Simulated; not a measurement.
MoTe2 (1×1) on TaSe2 (1×1), started at parallel, shifted by (2/3,1/3) (TaSe2 trigonal-prismatic (1H); MoTe2 trigonal-prismatic (1H); facing atoms over hollows or bridges; layers strained to one cell)

Method: PBE+D3(BJ) (plane waves to 420 eV, PAW). Spin–orbit coupling is left out; the runs are not spin-polarised; with elements this heavy it can move edges by tenths of an eV. Its k-point mesh 15×15×1, Fermi–Dirac width 0.05 eV. A dipole correction is on.

- gap between facing atomic planes: 3.09 Å
- step of the vacuum level across the stack (top less bottom): -0.72 eV
- in-plane strain of MoTe2 against the same sheet relaxed alone: -1.9 %
- interaction energy of the frozen layers: -37.8 meV/Å²
- interaction energy without the D3 term at this geometry: +3.5 meV/Å²
- work functions of the lower and upper faces: 5.44 and 4.72 eV
- electron and hole barriers of MoTe2, by shifting the isolated sheet's edges rigidly with the potential inside it: 1.09 and 0.05 eV
- work function of the TaSe2 layer alone, frozen as in the stack, on the side that faces MoTe2: 5.34 eV
- electron barrier by the Schottky–Mott rule, from the layers frozen as in the stack: 1.72 eV

```
CELL_PARAMETERS angstrom
      3.43743     0.00000     0.00000
     -1.71871     2.97690     0.00000
      0.00000     0.00000    28.08000
ATOMIC_POSITIONS crystal
  Se 0.66667 0.33333 0.32015
  Ta 0.33333 0.66667 0.38016
  Se 0.66667 0.33333 0.43970
  Te 0.33333 0.66667 0.54974
  Mo 0.00000 0.00000 0.61534
  Te 0.33333 0.66667 0.68103
```
